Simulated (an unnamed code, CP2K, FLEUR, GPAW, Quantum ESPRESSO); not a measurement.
**One structure in several programs: LuHO₂ (Pmn2_1, 8 atoms in the cell)**

Self-consistent single point, at a second geometry (lattice scaled by 0.98). First geometry:

```
LuHO2
1.0
    3.35851     0.00000     0.00000
    0.00000     4.72909     0.00000
    0.00000     0.00000     5.30650
Lu H O
2 2 4
Direct
  0.00000   0.72145   0.98413
  0.50000   0.27855   0.48413
  0.50000   0.18768   0.96171
  0.00000   0.81232   0.46171
  0.50000   0.01517   0.85082
  0.00000   0.98483   0.35082
  0.00000   0.51551   0.62612
  0.50000   0.48449   0.12612
```

Shared settings, as the unnamed code writes them: kpoints.mp_grid.grid = 7 5 4; scf.occupations.method = fermi_dirac; scf.occupations.width = 0.01 eV. Potentials and cutoffs stand in the table.

| code | model | ΔF from the first geometry (meV/atom) | pressure (GPa) | largest force (eV/Å) | gap on the mesh (eV) | cutoff |
|---|---|---|---|---|---|---|
| unnamed code | LDA (PW92), PAW files made with PBE | 14.5 | 8.98 | 1.330 | 4.506 | default |
| FLEUR | LDA (Perdew-Zunger), all-electron FLAPW (FLEUR), scalar-relativistic valence | – | – | 1.382 | 4.358 | Kmax 4.8 1/bohr |
| Quantum ESPRESSO | LDA (PZ), PSlibrary ultrasoft (LDA) pseudopotentials | -12.1 | 1.69 | 1.538 | 5.236 | 55 Ry |
| GPAW | LDA (Perdew-Wang 92), GPAW PAW datasets LDA (gpaw-data 1.0.1) | 18.1 | – | 1.439 | 4.478 | 950 eV |
| CP2K | LDA (Pade form), GPW, DZVP-MOLOPT-SR-GTH basis, GTH-PADE potentials (GTH_POTENTIALS) | 11.8 | 8.95 | – | 4.601 | grid 500 Ry |

Size of the force on each atom (eV/Å): Sizes of forces hide their directions.

```
code                Lu1    Lu2     H3     H4     O5     O6     O7     O8
----------------  -----  -----  -----  -----  -----  -----  -----  -----
unnamed           0.227  0.227  1.330  1.330  1.127  1.127  0.329  0.329
FLEUR             0.213  0.213  1.382  1.382  1.151  1.151  0.320  0.320
Quantum ESPRESSO  0.096  0.096  1.505  1.505  1.538  1.538  0.027  0.027
GPAW              0.252  0.252  1.439  1.439  1.211  1.211  0.365  0.365
```

A dash marks a value that a program does not give, or that is left out as unsure.

Gaps are read on the mesh.

On the unnamed code's run: spin-orbit coupling is off.

The spread over the programs that give each value: pressure within 7.29 GPa; largest force within 0.208 eV/Å; gap on the mesh within 0.878 eV.

CP2K uses small atom-centred bases, whose incompleteness enters pressures, forces and empty levels differently from a plane-wave cutoff. FLEUR treats all electrons, but the usual bases taken here (sphere radii, linearisation, local orbitals, empty states) were not tested for convergence, so the values are no reference for the others, and its ΔF, which is sensitive to changes of the basis between the two cells, is left out. The unnamed code's pressure is given at a fixed set of plane waves, as the other plane-wave codes print theirs; with its correction for the finite basis it is 9.68 GPa (the shift of 0.69 GPa shows how far the cutoff is from converged). The pressure of GPAW is left out: its cutoff lies under the one at which its stress was checked. The same LDA comes in different parametrisations, which differ slightly. In the gap, FLEUR (by 0.148) and Quantum ESPRESSO (by 0.730) lie more than 0.12 eV from the median of the plane-wave programs. Quantum ESPRESSO's run also stands apart in ΔF (with the opposite sign), pressure and the forces on the atoms; it uses other potentials and another cutoff, so this is no measure of the program itself.

The starting cell comes from a database of computed structures (which also holds hypothetical and non-ambient phases and stackings), without a prior relaxation at this level. For this run, on top of that: lattice scaled by 0.98.

Keys are those of the unnamed code.
